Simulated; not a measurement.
The reference is LiH in the rock salt structure (space group Fm-3m, No. 225; a = 4.0071 Å). Axes: x, y, z lie along the cube axes.

Method: PBE (plane waves to 420 eV, PAW, without spin-orbit coupling).

Free-standing slabs (2 atom(s) a layer) normal to the z axis with 15 Å of vacuum; in-plane cell held at bulk.

One change was made to it. Results:

```
quantity                base            after
-------------------  -------  ---------------
band gap             2.98 eV          1.53 eV
gap character              –  indirect, M → Γ
smallest direct gap  2.98 eV          4.78 eV
```

Name the change that was made.
(A) 7 layers
(B) 6 layers
(C) 1 layer

C, 1 layer. For comparison, the band gap in the other runs: 7 layers gives 2.39 eV; 6 layers gives 2.38 eV.

No phonon test of stability was made. Labels are those of the standard path for the cell's own space group.

The program is an electronic-structure code.
